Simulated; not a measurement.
Band offset of CdS/CdSe (001) on CdSe by the potential line-up, from a (001) superlattice of 6 double layers of CdS and 6 of CdSe (both in the zinc blende type), in-plane lattice that of CdSe strained by -2 %; the cell holds Cd12S6Se6 (CdS and CdSe held in this type, which need not be the stable form). Offsets are the edge of CdSe less that of CdS.

Levels used, each named beside its values: PBE (plane waves to 420 eV, PAW); r2SCAN (plane waves to 500 eV, PAW); HSE06 (plane waves to 420 eV, PAW). Geometries and values that name no level are of the first. No spin–orbit coupling; PBE gaps are too small against experiment. Its k-point mesh 6×6×1, Fermi–Dirac width 0.01 eV. HSE06 ran on meshes of its own (5×5×4, 5×5×3); its edges and gaps are taken over the mesh and over extra points off it, mostly where PBE has its edges.

```csv
quantity (eV),CdS,CdSe
valence edge over the bulk's mean potential (HSE06),0.265,-0.082
conduction edge over the same (HSE06),2.164,1.304
```

In the superlattice the mean electrostatic potential energy in CdSe lies +0.698 eV against that in CdS (PBE).

**Question.** Work out the offsets and the type of alignment.

**Answer.** Valence: -0.082 − (0.265) + (+0.698) = +0.35 eV. Conduction: 1.304 − (2.164) + (+0.698) = -0.16 eV. The junction is type I (straddling).
